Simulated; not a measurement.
What As on a C site, symmetric start does to C

The parent structure is an 8-atom supercell of C in the graphite type structure (space group P6_3/mmc, No. 194; a = 2.465 Å, c = 6.729 Å; layered, stacked along the Cartesian z axis) at its relaxed geometry.

Modification: one C atom is replaced by As, atoms relaxed at fixed cell.

Calculations: PBE-D3(BJ) (PAW, spin-orbit coupling left out), earlier PAW set. Settings: 6×10×4 k-points, 0.05 eV Fermi–Dirac smearing.

```json
[
 {"quantity": "pressure", "base": "0.0 GPa", "changed": "77.2 GPa", "shift": "+77.2 GPa"}
]
```

Final structure:

```xyz
8
Lattice="3.6975 -2.1347 0.0000 1.2325 2.1347 0.0000 0.0000 0.0000 6.7289" Properties=species:S:1:pos:R:3 pbc="T T T"
As     1.2220    -0.7055     1.6822
C      3.6114    -0.6619     1.6822
C     -1.1810     0.6818     5.0466
C      1.2809     0.6836     5.0466
C      4.6991    -1.2899     1.6822
C      2.5915    -1.4962     1.6822
C      0.0503     1.3941     5.0466
C      1.2830    -0.7407     5.0466
```

Cost of the whole job for the changed cell (relaxation, final SCF and bands): roughly 5 core-minutes.

The cell is small, so the values are those of an ordered compound at a high defect concentration; dilute-limit values will differ. The mesh was chosen for an insulator and is coarse for the gapless case. The defect started on the symmetric site and kept its symmetry, which holds As flat in the carbon layer with three C neighbours at only 1.57 to 1.58 Å. This may be a saddle, and the high pressure belongs to this flat, squeezed arrangement at fixed cell. During the relaxation the two layers also slid against each other in the plane. All final runs are without spin polarisation. The defect cell is not spin-polarised.
